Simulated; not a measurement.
Take PtSe$_{2}$ in the CdI2 type structure (space group P-3m1, No. 164; a = 3.739 Å, c = 4.635 Å; layered; relaxed with 0.1 eV smearing) as the base. Axes: x lies along a and z along c of the hexagonal cell.

All numbers come from an electronic-structure code, PBEsol-D3(BJ), PAW, cutoff 420 eV, no spin-orbit coupling.

Before the change:

| Item | Value |
|---|---|
| Pressure | 0.0 GPa |

Now apply this change: uniaxial strain ε_xx = +1.50 %, all other strain components held at zero; the atoms relax in the strained cell.

### Question
How does this affect the pressure?

### Answer
The pressure (mean of the normal stresses, compression positive) goes from zero to -1.7 GPa.

### Question
Predict the new energy relative to the base.

### Answer
The energy grows by 2.8 meV/atom.

### Question
What does the calculation give for the largest internal atomic displacement after the change?

### Answer
The largest internal atomic displacement is 0.014 Å.

Stability against distortions was not tested. The final runs are not spin-polarised.
